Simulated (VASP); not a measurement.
## Lattice constant a of rock-salt oxides and chalcogenides of divalent metals: LDA against PBE

VASP (plane waves, PAW); cells keep the symmetry of their structure type. Static lattice, each level at its own minimum.

Here x stands for PBE a and y for LDA less PBE.

```csv
solid,PBE a (Å),LDA less PBE (Å),cut-off (eV)
MgS,5.224,-0.106,520
MgSe,5.505,-0.121,520
BaO,5.617,-0.135,520
CaSe,5.966,-0.164,520
PbS,6.009,?,520
SrTe,6.725,-0.189,520
BaTe,7.089,-0.194,520
```

Fit y of the 6 rows that show it with a straight line. With u = x - 6.0, the rows have u = -0.7760, -0.4950, -0.3830, -0.0340, 0.7250, 1.0890. Means: u 0.021000, y -0.1515. About the means, the sum of products is -0.12977 and the sum of squares of u is 2.7039; the slope is their ratio. Least squares gives y = -0.1505 - 0.04799·u. Residuals (row less fit): 0.0073, 0.0057, -0.0029, -0.0151, -0.0037, 0.0088; standard error 0.0102 (degrees of freedom: 4). The slope is -0.0480 with a standard error of 0.0062.

### Question
Predict the withheld y at x = 6.009 from the fit, and compare with the calculation.

### Answer
u = 0.0090, so y = -0.1505 - 0.04799 × 0.0090 = -0.1509 Å. The calculation gives -0.160 Å, 0.0091 Å below the prediction (10.3 % of the range of y in the table). The row lies between fitted rows. From the scatter of the fitted rows alone, a prediction at this place has a standard error of 0.0110 Å, so the miss is 0.8 times that.

The rows are a random draw from the solids of this series computed here; series whose standard error about the line passes 12 to 30 % of the range of y, or with no trend, aren't shown in this form.
